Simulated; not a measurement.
**NiO under a change: pressure 0.7 GPa**

Base system: NiO in the rock salt structure (space group Fm-3m, No. 225; a = 4.116 Å; ferromagnetic).

Modification: a hydrostatic pressure of 0.7 GPa.

Level of theory: PBEsol, PAW, cutoff 420 eV, no spin-orbit coupling. Γ-centred 19×19×19 mesh, Fermi–Dirac width 0.05 eV.

| quantity | base | changed | shift |
|---|---|---|---|
| volume per atom | 8.71 Å³ | 8.68 Å³ | -0.03 Å³ |
| density | 7.12 g/cm³ | 7.14 g/cm³ | +0.026 g/cm³ |
| lattice parameter a | 4.116 Å | 4.111 Å | -0.005 Å |
| shortest interatomic distance | 2.058 Å | 2.055 Å | -0.0025 Å |
| enthalpy H = E + PV relative to the base's energy | – | +0.04 eV/atom | – |
| band gap | zero | zero | – |
| magnetic state | ferromagnetic | ferromagnetic | – |
| largest site moment | 1.02 μB | 1.01 μB | -0.017 μB |

Load acts through the strain it causes; cell and atoms are relaxed under it. Whether these cells are dynamically stable was not tested. No Hubbard U is applied and the magnetic state is the run's own (NiO ferromagnetic); other magnetic orders, which need larger cells, were not tried and can change the gap. In its common phase, real NiO is an antiferromagnetic insulator at low temperature.
